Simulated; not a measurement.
The (113) surface of silicon, 1 pair of surface atoms bonded, Ge on one of 4 atoms of the third shell, Cl on every dangling bond (bottom of the slab: built like the top, H on every dangling bond, free)

All values below come from PBE (plane waves to 420 eV, PAW).

Model: 44-atom slab, 16.9 Å thick at the start with caps and adatoms, 4x5x1 mesh, Fermi-Dirac 0.025 eV, dipole correction, 4 atoms held, the rest relaxed; no symmetry held; no spin, no spin-orbit, no U. In PBE it is, or lies within 0.01 eV a 1x1 cell of, the lowest of the 2 structures of its composition computed so far; subsurface sites and larger cells were not tried.

| Item | Value |
|---|---|
| gap of the slab on its k-mesh | 0.99 eV |
| highest filled level below the top vacuum level | 5.90 eV |
| energy released by relaxation | 1.27 eV |
| cost | about 22 core-minutes (a rough figure) |
